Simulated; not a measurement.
A self-consistent single point of Ag (Fm-3m, 1 atom in the cell) with the unnamed code.

Level of theory: PBE, norm-conserving files (source: dft) (plane waves; the unnamed code).

```
Ag
1.0
    0.00000     2.00129     2.00129
    2.00129     0.00000     2.00129
    2.00129     2.00129     0.00000
Ag
1
Cartesian
  0.00000   0.00000   0.00000
```

Reference input (self-consistent single point, DFT, PBE, plane waves, PAW files): basis.ecutwfc = 30.9 Ry; kpoints.mp_grid.grid = 14 14 14; hamiltonian.xc = pbe; hamiltonian.pseudopotentials = {kind: paw} (the program's default PAW files); scf.occupations.method = gaussian; scf.occupations.width = 0.02 Ry. This run's input differs from it in these lines:

Unnamed-code input:
```diff
@@ -7,4 +7,2 @@
     - { symbol: Ag, position: [0.000000, 0.000000, 0.000000] }
-basis:
-  ecutwfc: 30.9 Ry
 kpoints:
@@ -13,3 +11,3 @@
   xc: pbe
-  pseudopotentials: { paw: { folder: ./paw }, kind: paw }
+  pseudopotentials: { kind: nc, source: dft }
 scf:
```

Output (repeated stretches shortened):

```
SCF iter   1: F=—  HF=-4215.186928 eV  |F-HF|=—  |Δ(HF+E_count)|=         —  Δρ=7.49e-2  dr2=8.62e-1  ethr=3.10e-3  ⟨swp⟩=5.8  Hψ=8510  notcnv=0
all-band conjugate gradients solve this SCF's bands
preconditioner: auto → none
SCF iter   2: F=—  HF=-4214.962219 eV  |F-HF|=—  |Δ(HF+E_count)|=   2.25e-1  Δρ=2.83e-2  dr2=1.14e-1  ethr=3.10e-3  ⟨swp⟩=1.9  Hψ=2536  notcnv=0  defer=7
SCF iter   3: F=—  HF=-4214.937450 eV  |F-HF|=—  |Δ(HF+E_count)|=   2.48e-2  Δρ=6.82e-3  dr2=4.60e-3  ethr=6.00e-4  ⟨swp⟩=2.2  Hψ=1948  notcnv=0  defer=7
SCF iter   4: F=—  HF=-4214.937413 eV  |F-HF|=—  |Δ(HF+E_count)|=   3.62e-5  Δρ=8.07e-4  dr2=2.84e-5  ethr=2.42e-5  ⟨swp⟩=1.9  Hψ=2130  notcnv=0  defer=7
SCF iter   5: F=—  HF=-4214.937420 eV  |F-HF|=—  |Δ(HF+E_count)|=   6.37e-6  Δρ=3.69e-5  dr2=4.64e-8  ethr=5.26e-10  ⟨swp⟩=6.8  Hψ=8802  notcnv=0
SCF iter   6: F=-4214.937420 eV  HF=-4214.937420 eV  |F-HF|=8.39e-10  |Δ(HF+E_count)|=   2.80e-8  Δρ=3.72e-6  dr2=1.26e-9  ethr=2.44e-10  ⟨swp⟩=2.5  Hψ=4861  notcnv=0
SCF 1 converged in 6 iterations: F = -4214.937420 eV  dr2 = 1.26e-9
Free energy (F): -4214.937420 eV
Internal energy: -4214.928038 eV  (E = F + TS)
E sigma→0 (E₀):  -4214.932729 eV
Entropy (-TS):   -0.009382 eV (-9.382 meV/atom)
Fermi energy:    18.884052 eV
--- Forces (eV/Å), atoms counted from 1 ---
  atom   1  Ag    -0.00000000    -0.00000000     0.00000000
--- Stress (GPa, compression-positive) ---
       13.339567       0.000000       0.000000
        0.000000      13.339567      -0.000000
        0.000000       0.000000      13.339567
  P = ⅓ Tr σ = 13.3396 GPa (133.396 kbar)
  The stress holds the Pulay correction. Without it, at fixed plane waves, as pw.x and ABINIT print it: P = 13.3324 GPa
```

The run converged in 6 iterations. Against the reference run the pressure hardly changes (13.39 to 13.34 GPa). The full log also holds: “WARN basis.ecutwfc = 960 eV, the default”.

The starting cell comes from a database of computed structures (which also holds hypothetical and non-ambient phases and stackings), without a prior relaxation at this level. Its lattice was rescaled by a random factor within 2.5 % of one. With a pressure of about 13 GPa the cell is away from its equilibrium volume at this level. The unnamed code's pressure includes its estimate of the finite-basis (Pulay) stress.
